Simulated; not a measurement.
Defect migration in cubic BaZrO3: interstitial Cu, charge state +1. Level of theory: PBE, PAW (plane waves to 420 eV).

Cell of 60 host sites held at the relaxed PBE lattice; the Γ point alone; Fermi-Dirac width 0.01 eV, spin-restricted; finite-size errors left in. No zero-point or tunnelling terms. Spin-orbit coupling is left out. The cubic host is soft against tilts of its octahedra, so the defect may set off distortions of the whole cell. The charge state is imposed; whether it is stable for some Fermi level was not computed. Sites that were not tried may lie lower. The start lies 0.37 eV above the lowest site run (PBE).

Barriers: single points on a 2×2×2 k-point mesh shifted by half a step at the bands' geometries (they differ from the bands' own by up to 0.13 eV, and are uncertain by about as much).

The step: a concerted move, in which Cu travels most; the atom moves 2.66 Å along (0.44, -0.44, 0.00) of the unit cell; the moving atom starts with neighbours O at 1.90, O at 1.92, O at 2.22 Å and ends with O at 1.90, O at 1.92, O at 2.22 Å.

Task: What migration barrier of this step does PBE, PAW give?

Result: 1.01 eV, the same both ways. At the saddle the moving atom has neighbours Ba at 2.36; O at 1.89, O at 1.99, O at 2.04 Å. The check of the saddle point's order was inconclusive.
